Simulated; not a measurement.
# NiAl (1 1 1) on monoclinic HfO2 (0 1 0) (film strained to the substrate, started from cuts of the bulks and a machine-learned relaxation; slabs Hf20O48 and Al24Ni20, which can lie off the formulas)

A periodic stack without vacuum, NiAl (1 1 1) on monoclinic HfO2 (0 1 0) (film strained to the substrate, started from cuts of the bulks and a machine-learned relaxation; slabs Hf20O48 and Al24Ni20, which can lie off the formulas): substrate slab Hf20O48, film Al24Ni20, surface cells [[-1, 1], [-1, -1]] and [[-2, 2], [-1, -1]], film strained by -5.2 and -0.9 %, outermost planes O/O and Al/Al as cut, which need not be the usual terminations and can put a slab off its formula.

The start was prepared with a machine-learned potential, and the result is one local minimum, with the in-plane cell held and forces under 0.04 eV/Å; the film can end far from its bulk form.

Method: PBE (plane waves to 420 eV, PAW). No spin–orbit coupling; the runs are not spin-polarised; PBE gaps are too small against experiment. Its k-point mesh 3×4×1, Fermi–Dirac width 0.05 eV.

- interface area: 54.5 Å²
- period: 24.54 Å
- heights between the nearest atoms of the two slabs at the two interfaces: 0.10 and -0.02 Å
- Al–O contacts across the interfaces within 1.22 times the sum of covalent radii: 23, mean 1.88 Å
- Al–Hf contacts across the interfaces within 1.22 times the sum of covalent radii: 16, mean 3.24 Å
- Ni–O contacts across the interfaces within 1.22 times the sum of covalent radii: 4, mean 2.15 Å
- Hf–Ni contacts across the interfaces within 1.22 times the sum of covalent radii: 1, mean 3.35 Å

```yaml
crystal:
  lattice:
    - [8.03476, 0.00072, 0.07916]
    - [-0.24982, 6.77867, -0.06447]
    - [1.84101, 1.74268, 24.54746]
  atoms:
    - { symbol: Hf, position: [0.29912, 0.00172, 0.09684] }
    - { symbol: Hf, position: [0.80511, 0.51604, 0.09897] }
    - { symbol: Hf, position: [0.73869, 0.01764, 0.07916] }
    - { symbol: Hf, position: [0.22942, 0.51571, 0.07672] }
    - { symbol: Hf, position: [0.45222, 0.24455, 0.20280] }
    - { symbol: Hf, position: [0.95362, 0.74518, 0.20452] }
    - { symbol: Hf, position: [0.52335, 0.73014, 0.18404] }
    - { symbol: Hf, position: [0.02476, 0.23221, 0.18513] }
    - { symbol: O, position: [0.10900, 0.95316, 0.15737] }
    - { symbol: O, position: [0.60747, 0.45314, 0.15668] }
    - { symbol: O, position: [0.90471, 0.07533, 0.00595] }
    - { symbol: O, position: [0.43932, 0.57246, 0.01308] }
    - { symbol: O, position: [0.69132, 0.32715, 0.04367] }
    - { symbol: O, position: [0.17568, 0.81627, 0.04682] }
    - { symbol: O, position: [0.36846, 0.70941, 0.12199] }
    - { symbol: O, position: [0.86687, 0.21029, 0.12435] }
    - { symbol: O, position: [0.29540, 0.24744, 0.04199] }
    - { symbol: O, position: [0.74044, 0.73703, 0.04384] }
    - { symbol: O, position: [0.77152, 0.79176, 0.14233] }
    - { symbol: O, position: [0.26369, 0.28950, 0.14164] }
    - { symbol: O, position: [0.51932, 0.03945, 0.13999] }
    - { symbol: O, position: [0.02065, 0.54126, 0.14298] }
    - { symbol: O, position: [0.52661, 0.99958, 0.03130] }
    - { symbol: O, position: [0.00807, 0.46767, 0.03842] }
    - { symbol: Hf, position: [0.24376, 0.95441, 0.30911] }
    - { symbol: Hf, position: [0.74183, 0.45364, 0.31019] }
    - { symbol: Hf, position: [0.67970, 0.97389, 0.29112] }
    - { symbol: Hf, position: [0.18023, 0.47376, 0.29139] }
    - { symbol: Hf, position: [0.39120, 0.19392, 0.41537] }
    - { symbol: Hf, position: [0.89992, 0.70110, 0.41728] }
    - { symbol: Hf, position: [0.46952, 0.68520, 0.39705] }
    - { symbol: Hf, position: [0.96971, 0.18417, 0.39758] }
    - { symbol: O, position: [0.05548, 0.90479, 0.37105] }
    - { symbol: O, position: [0.55209, 0.40430, 0.37105] }
    - { symbol: O, position: [0.87268, 0.02176, 0.23150] }
    - { symbol: O, position: [0.36994, 0.52251, 0.23007] }
    - { symbol: O, position: [0.61041, 0.26523, 0.26392] }
    - { symbol: O, position: [0.11202, 0.76458, 0.26471] }
    - { symbol: O, position: [0.31456, 0.66390, 0.33546] }
    - { symbol: O, position: [0.81332, 0.16372, 0.33588] }
    - { symbol: O, position: [0.21132, 0.18882, 0.24921] }
    - { symbol: O, position: [0.70988, 0.68793, 0.24919] }
    - { symbol: O, position: [0.71204, 0.73943, 0.35199] }
    - { symbol: O, position: [0.21194, 0.23894, 0.35155] }
    - { symbol: O, position: [0.46115, 0.98931, 0.35424] }
    - { symbol: O, position: [0.96114, 0.48891, 0.35683] }
    - { symbol: O, position: [0.46200, 0.94056, 0.24395] }
    - { symbol: O, position: [0.96199, 0.44036, 0.24606] }
    - { symbol: Hf, position: [0.19709, 0.90079, 0.52835] }
    - { symbol: Hf, position: [0.68612, 0.41401, 0.51956] }
    - { symbol: Hf, position: [0.62152, 0.93371, 0.50263] }
    - { symbol: Hf, position: [0.12367, 0.41407, 0.50149] }
    - { symbol: O, position: [0.04072, 0.83764, 0.59447] }
    - { symbol: O, position: [0.52877, 0.33363, 0.59331] }
    - { symbol: O, position: [0.81090, 0.97749, 0.44071] }
    - { symbol: O, position: [0.30456, 0.47549, 0.44032] }
    - { symbol: O, position: [0.54285, 0.22653, 0.47874] }
    - { symbol: O, position: [0.04727, 0.71403, 0.48285] }
    - { symbol: O, position: [0.25949, 0.56471, 0.55299] }
    - { symbol: O, position: [0.75535, 0.12166, 0.54699] }
    - { symbol: O, position: [0.14881, 0.13502, 0.45990] }
    - { symbol: O, position: [0.65159, 0.64431, 0.46039] }
    - { symbol: O, position: [0.67997, 0.70321, 0.56160] }
    - { symbol: O, position: [0.19159, 0.19242, 0.55737] }
    - { symbol: O, position: [0.41913, 0.90766, 0.56504] }
    - { symbol: O, position: [0.87486, 0.43180, 0.58468] }
    - { symbol: O, position: [0.40457, 0.89441, 0.45684] }
    - { symbol: O, position: [0.89719, 0.39233, 0.46046] }
    - { symbol: Al, position: [0.50265, 0.76011, 0.61820] }
    - { symbol: Al, position: [0.85418, 0.69201, 0.60770] }
    - { symbol: Al, position: [0.29527, 0.35315, 0.59868] }
    - { symbol: Al, position: [0.72449, 0.19440, 0.61704] }
    - { symbol: Ni, position: [0.45185, 0.42907, 0.67051] }
    - { symbol: Ni, position: [0.93519, 0.39039, 0.67094] }
    - { symbol: Ni, position: [0.17267, 0.90324, 0.66451] }
    - { symbol: Ni, position: [0.68868, 0.89632, 0.67669] }
    - { symbol: Al, position: [0.42966, 0.05981, 0.69319] }
    - { symbol: Al, position: [0.93215, 0.05241, 0.70302] }
    - { symbol: Al, position: [0.18437, 0.56880, 0.69492] }
    - { symbol: Al, position: [0.69104, 0.55846, 0.70556] }
    - { symbol: Ni, position: [0.42543, 0.72527, 0.73284] }
    - { symbol: Ni, position: [0.92721, 0.70938, 0.73644] }
    - { symbol: Ni, position: [0.18564, 0.22563, 0.71956] }
    - { symbol: Ni, position: [0.67022, 0.21401, 0.72880] }
    - { symbol: Al, position: [0.41839, 0.37869, 0.76773] }
    - { symbol: Al, position: [0.92370, 0.35762, 0.77018] }
    - { symbol: Al, position: [0.16388, 0.88606, 0.76676] }
    - { symbol: Al, position: [0.67739, 0.87340, 0.77516] }
    - { symbol: Ni, position: [0.41323, 0.03495, 0.79627] }
    - { symbol: Ni, position: [0.91065, 0.02056, 0.81947] }
    - { symbol: Ni, position: [0.16474, 0.53952, 0.79860] }
    - { symbol: Ni, position: [0.66461, 0.52793, 0.80594] }
    - { symbol: Al, position: [0.40663, 0.69625, 0.83574] }
    - { symbol: Al, position: [0.90998, 0.67644, 0.83748] }
    - { symbol: Al, position: [0.16143, 0.19386, 0.83287] }
    - { symbol: Al, position: [0.65595, 0.18484, 0.83387] }
    - { symbol: Ni, position: [0.40431, 0.34855, 0.86963] }
    - { symbol: Ni, position: [0.90244, 0.32872, 0.88045] }
    - { symbol: Ni, position: [0.14071, 0.85360, 0.87760] }
    - { symbol: Ni, position: [0.65992, 0.84074, 0.88703] }
    - { symbol: Al, position: [0.39601, 0.00065, 0.90295] }
    - { symbol: Al, position: [0.88979, 0.00590, 0.92925] }
    - { symbol: Al, position: [0.14489, 0.50647, 0.90302] }
    - { symbol: Al, position: [0.64356, 0.49626, 0.90657] }
    - { symbol: Ni, position: [0.38065, 0.65959, 0.93347] }
    - { symbol: Ni, position: [0.89093, 0.65531, 0.93423] }
    - { symbol: Ni, position: [0.16058, 0.17141, 0.93017] }
    - { symbol: Ni, position: [0.63001, 0.16441, 0.92951] }
    - { symbol: Al, position: [0.49751, 0.30089, 0.00664] }
    - { symbol: Al, position: [0.88822, 0.34059, 0.99039] }
    - { symbol: Al, position: [0.12962, 0.82286, 0.97793] }
    - { symbol: Al, position: [0.59078, 0.78194, 0.99405] }
```
